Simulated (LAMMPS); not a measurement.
Liquid films of SiC at 2900 K.

Models:
- MEAM SiC.meam: classical MD, pair style meam, file SiC.meam (LAMMPS)
- SiC.edip: classical MD, pair style edip/multi, file SiC.edip (LAMMPS)
- SiC.gw: classical MD, pair style gw, file SiC.gw (LAMMPS)
- SiC.vashishta: classical MD, pair style vashishta, file SiC.vashishta (LAMMPS); P. Vashishta, R. K. Kalia, A. Nakano, and J. P. Rino. J. Appl. Phys. 101, 103515 (2007).
- SiCGe.tersoff-Si(D)-C: classical MD, pair style tersoff, file SiCGe.tersoff (SiCGe.tersoff-Si(D)-C) (LAMMPS); Tersoff, Phys Rev B, 39, 5566 (1989)

```json
[
 {"potential": "SiC.edip", "surface tension": "0.33 ± 0.05 N/m", "excess energy": "0.17 J/m²", "rough cost (ms per atom and simulated ps)": "3 to 10"},
 {"potential": "MEAM SiC.meam", "surface tension": "1.3 ± 0.2 N/m", "excess energy": "1.3 J/m²", "rough cost (ms per atom and simulated ps)": "10 to 30"},
 {"potential": "SiC.gw", "surface tension": "0.8 ± 0.1 N/m", "excess energy": "1.2 J/m²", "rough cost (ms per atom and simulated ps)": "3 to 10"},
 {"potential": "SiCGe.tersoff-Si(D)-C", "surface tension": "0.6 ± 0.1 N/m", "excess energy": "0.44 J/m²", "rough cost (ms per atom and simulated ps)": "3 to 10"},
 {"potential": "SiC.vashishta", "surface tension": "0.36 ± 0.04 N/m", "excess energy": "0.65 J/m²", "rough cost (ms per atom and simulated ps)": "10 to 30"}
]
```

Costs are rough: whole-run CPU time with set-up and analysis, from shared machines, in bands a factor of about three wide.

Caution: at ambient pressure real SiC sublimes or decomposes before or as it melts, so this liquid is the model's.

Caution (row MEAM SiC.meam): this liquid lies under the melting point of about 3560 K that MEAM SiC.meam gives, so it is undercooled.

Caution (row SiC.gw): this liquid lies under the melting point of about 3090 K that SiC.gw gives, so it is undercooled.

Caution (row SiCGe.tersoff-Si(D)-C): the averaged density stays uneven inside this film, a sign that its atoms hardly move. It is probably a glass and not an equilibrated liquid, so its surface tension and excess energy are not reliable values for the liquid.

Caution (row SiC.edip): the excess energy lies below the surface tension, which in an equilibrated liquid would normally mean a tension that rises on heating. That is unusual, and a small energy drift between film and bulk could also cause it, so this excess energy is uncertain.

The ± values are statistical; the model's systematic error is not in them. The excess energies have no error estimate.
